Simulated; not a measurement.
# SiO2: response to strain

Base system: SiO₂ (space group P3_221, No. 154; a = 5.022 Å, c = 5.510 Å).

Strains are applied to the cell and any free atomic positions relax.

All numbers come from PBE, PAW, 420 eV (no SOC).

Candidates:
(a) isotropic strain −1.50 %
(b) isotropic strain −0.75 %
(c) isotropic strain −3.00 %
(d) isotropic strain −2.25 %

Notes on the quantities. energy relative to the base: free energy F.

### Question
Order them by energy relative to the base, highest first.

### Answer
(c) isotropic strain −3.00 % (+12 meV/atom), (d) isotropic strain −2.25 % (+6.8 meV/atom), (a) isotropic strain −1.50 % (+2.9 meV/atom), (b) isotropic strain −0.75 % (+0.7 meV/atom)

Whether these cells are dynamically stable was not tested.
